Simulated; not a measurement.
Input and output of a self-consistent single point for the (001) slab of Be2C (cut from a parent of space group no. 225; 12 atoms in the cell) (unnamed code).

Level of theory: PBE, PAW files (plane waves; the unnamed code).

```
Be2C
1.0
    3.07165     0.00000     0.00000
   -3.07165     3.07165     0.00000
    0.00000     0.00000    21.56790
Be C
8 4
Cartesian
  0.00000   1.53583   9.16230
  1.53583   0.00000   9.16230
  1.53583   0.00000   6.99999
  0.00000   1.53583   6.99999
  0.00000   1.53583  13.48680
  1.53583   0.00000  13.48680
  1.53583   0.00000  11.32451
  0.00000   1.53583  11.32451
  0.00000   0.00000  10.24339
 -1.53583   1.53583   8.08110
  0.00000   0.00000  14.56791
 -1.53583   1.53583  12.40571
```

Reference input (self-consistent single point, DFT, PBE, plane waves, PAW files): basis.ecutwfc = 420 eV; kpoints.mp_grid.grid = 15 15 1; hamiltonian.xc = pbe; hamiltonian.pseudopotentials = {kind: paw} (the program's default PAW files); scf.occupations.method = methfessel_paxton; scf.occupations.width = 0.2 eV. This run's input differs from it in these lines:

Unnamed-code input:
```diff
@@ -20,3 +20,3 @@
 basis:
-  ecutwfc: 420.0 eV
+  ecutwfc: 250.0 eV
 kpoints:
```

Output (repeated stretches shortened):

```
SCF iter   1: F=—  HF=-1744.706790 eV  |F-HF|=—  |Δ(HF+E_count)|=         —  Δρ=6.34e-2  dr2=3.30e1  ethr=3.10e-3  ⟨swp⟩=13.7  Hψ=9663  notcnv=0  defer=34
all-band conjugate gradients solve this SCF's bands
preconditioner: auto → LDOS
SCF iter   2: F=—  HF=-1741.823676 eV  |F-HF|=—  |Δ(HF+E_count)|=    2.88e0  S|Δr|=    0.00e0  Δρ=3.77e-2  dr2=5.32e0  ethr=3.10e-3  ⟨swp⟩=3.2  Hψ=2855  notcnv=0  defer=162
   [... lines left out ...]
SCF iter  11: F=—  HF=-1740.730780 eV  |F-HF|=—  |Δ(HF+E_count)|=   1.61e-4  S|Δr|=    0.00e0  Δρ=3.23e-5  dr2=3.54e-6  ethr=3.52e-8  ⟨swp⟩=2.3  Hψ=1515  notcnv=0  defer=153
SCF iter  12: F=—  HF=-1740.730781 eV  |F-HF|=—  |Δ(HF+E_count)|=   5.57e-7  S|Δr|=    0.00e0  Δρ=1.75e-5  dr2=9.74e-7  ethr=1.11e-8  ⟨swp⟩=2.4  Hψ=1590  notcnv=0  defer=153
SCF iter  13: F=-1740.730781 eV  HF=-1740.730781 eV  |F-HF|=3.08e-8  |Δ(HF+E_count)|=   1.20e-7  S|Δr|=    0.00e0  Δρ=4.88e-6  dr2=8.66e-8  ethr=3.13e-10  ⟨swp⟩=19.1  Hψ=8686  notcnv=0
SCF 1 converged in 13 iterations: F = -1740.730781 eV  dr2 = 8.66e-8
Stability not checked (fill_not_monotonic)
Free energy (F): -1740.730781 eV
Internal energy: -1740.734601 eV  (E = F + TS)
E sigma→0 (E₀):  -1740.731736 eV
Entropy (-TS):   0.003820 eV (0.318 meV/atom)
Fermi energy:    0.227438 eV
--- Forces (eV/Å), atoms counted from 1 ---
  atom   1  Be     0.00000000     0.00000000    -0.07775632
  atom   2  Be     0.00000000    -0.00000000    -0.07775632
  atom   3  Be     0.00000000     0.00000000     0.21336622
  atom   4  Be    -0.00000000     0.00000000     0.21336622
   [... lines left out ...]
  atom  12  C      0.00000000     0.00000000    -0.44280998
--- Stress (GPa, compression-positive) ---
       -3.061620       0.000000       0.000000
        0.000000      -3.061620       0.000000
        0.000000       0.000000      -2.385444
  P = ⅓ Tr σ = -2.8362 GPa (-28.362 kbar)
  The stress holds the Pulay correction. Without it, at fixed plane waves, as pw.x and ABINIT print it: P = -8.0305 GPa
```

The run converged in 13 iterations. Against the reference run the free energy goes up by 143 meV/atom and the largest force goes from 2.292 to 2.281 eV/Å.

The starting cell comes from a database of computed structures (which also holds hypothetical and non-ambient phases and stackings), without a prior relaxation at this level. The slab is cut from that crystal, and its faces are unrelaxed. Its lattice was rescaled in the plane by a random factor within 2.5 % of one. Spin polarisation is off, though cut faces can carry moments; the slab shows no gap. The two faces of this cut differ, and no dipole correction was used. Forces in this geometry exceed 1 eV/Å. The cutoff lies below the one recommended for these files.
